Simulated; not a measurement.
Here is the system:

End structure of the (332) surface of diamond in its 1x1 cell, relaxed from an ideal cut (the real face may reconstruct), outermost plane spacing 0.38 Å in the ideal cut (in the relaxation 4 C–C bonds broke):

```
CELL_PARAMETERS angstrom
      2.52547     0.00000     0.00000
      0.00000    11.84549     0.00000
      0.00000     0.00000    27.50000
ATOMIC_POSITIONS crystal
  C  0.50000 0.84638 0.29230
  C  0.50000 0.54441 0.29866
  C  0.00000 0.59863 0.30993
  C  0.00000 0.36523 0.28445
  C  0.50000 0.42430 0.28410
  C  0.50000 0.19382 0.31118
  C  0.00000 0.24697 0.30040
  C  0.00000 0.01757 0.33437
  C  0.50000 0.08492 0.34016
  C  0.50000 0.84186 0.34696
  C  0.00000 0.90869 0.36195
  C  0.00000 0.65623 0.35971
  C  0.50000 0.72495 0.37274
  C  0.50000 0.47973 0.38070
  C  0.00000 0.54447 0.39056
  C  0.00000 0.29799 0.39425
  C  0.50000 0.36227 0.39865
  C  0.50000 0.11422 0.40098
  C  0.00000 0.18209 0.41440
  C  0.00000 0.93184 0.41718
  C  0.50000 0.00084 0.43004
  C  0.50000 0.74951 0.42970
  C  0.00000 0.81768 0.44400
  C  0.00000 0.56992 0.44600
  C  0.50000 0.63760 0.45884
  C  0.50000 0.38643 0.45959
  C  0.00000 0.45482 0.47213
  C  0.00000 0.20309 0.47201
  C  0.50000 0.27115 0.48527
  C  0.50000 0.02314 0.48617
  C  0.00000 0.09101 0.50008
  C  0.00000 0.84081 0.49992
  C  0.50000 0.90868 0.51383
  C  0.50000 0.66067 0.51473
  C  0.00000 0.72873 0.52799
  C  0.00000 0.47700 0.52787
  C  0.50000 0.54539 0.54041
  C  0.50000 0.29422 0.54116
  C  0.00000 0.36190 0.55400
  C  0.00000 0.11414 0.55600
  C  0.50000 0.18231 0.57030
  C  0.50000 0.93098 0.56996
  C  0.00000 0.99998 0.58282
  C  0.00000 0.74972 0.58560
  C  0.50000 0.81760 0.59902
  C  0.50000 0.56954 0.60135
  C  0.00000 0.63383 0.60575
  C  0.00000 0.38735 0.60944
  C  0.50000 0.45209 0.61930
  C  0.50000 0.20687 0.62726
  C  0.00000 0.27558 0.64029
  C  0.00000 0.02312 0.63805
  C  0.50000 0.08996 0.65304
  C  0.50000 0.84690 0.65984
  C  0.00000 0.91424 0.66563
  C  0.00000 0.68485 0.69960
  C  0.50000 0.73800 0.68882
  C  0.50000 0.50752 0.71590
  C  0.00000 0.56659 0.71555
  C  0.00000 0.33319 0.69007
  C  0.50000 0.38741 0.70134
  C  0.50000 0.08544 0.70770
```

Model: 62-atom slab, 11.4 Å thick at the start, 10x3x1 mesh, Fermi-Dirac 0.025 eV, dipole correction, all atoms relaxed; start symmetry kept, larger cells not searched; no spin (no spin-polarised run to compare, though such a face may carry moments), no spin-orbit, no U. The slab shows no gap on its mesh.

What work function of the top face does PBE give?

5.75 eV

What is the computed ionisation potential (bulk valence edge below the top vacuum level) (PBE)?

6.90 eV

Estimate the surface energy (mean of both faces) that PBE returns for this input.

6.55 J/m²
